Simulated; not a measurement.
Take BeTe in the zinc blende structure (space group F-43m, No. 216; a = 5.5542 Å) as the base. Axes: x, y, z lie along the cube axes.

Structures relaxed with the program, LDA, PAW, cutoff 420 eV, scalar-relativistic without spin-orbit coupling.

Base:

Simulated powder pattern, Cu Kα1, λ = 1.54056 Å (kinematic, ideal powder, no thermal factors, no anomalous dispersion; the 10 strongest lines at most, above 2 %, up to 2θ = 90°):

| 2θ (°) | I/Imax (%) | hkl |
|---|---|---|
| 27.80 | 100 | (111) |
| 32.21 | 46 | (200) |
| 46.19 | 40 | (220) |
| 54.77 | 44 | (311) |
| 57.42 | 12 | (222) |
| 67.38 | 6.5 | (400) |
| 74.39 | 18 | (331) |
| 76.66 | 15 | (420) |
| 85.59 | 14 | (422) |

After one change:

Simulated powder pattern, Cu Kα1, λ = 1.54056 Å (kinematic, ideal powder, no thermal factors, no anomalous dispersion; the 10 strongest lines at most, above 2 %, up to 2θ = 90°):

| 2θ (°) | I/Imax (%) |
|---|---|
| 28.04 | 100 |
| 31.69 | 16 |
| 32.88 | 29 |
| 46.31 | 27 |
| 47.19 | 13 |
| 54.23 | 16 |
| 55.79 | 28 |
| 57.96 | 11 |
| 74.69 | 12 |
| 87.14 | 9.0 |

Problem. What was done to the base?
(A) biaxial strain +1.00 %, plane normal [001], relaxed out of plane
(B) biaxial strain −2.00 %, plane normal [001], relaxed out of plane
(C) biaxial strain +2.00 %, plane normal [001], relaxed out of plane
(D) biaxial strain +3.00 %, plane normal [001], relaxed out of plane

Solution. B, biaxial strain −2.00 %, plane normal [001], relaxed out of plane. Its volume per atom is 20.90 Å³ against 21.42 Å³, and its space group is I-4m2 (No. 119).

No phonon test of stability was made.
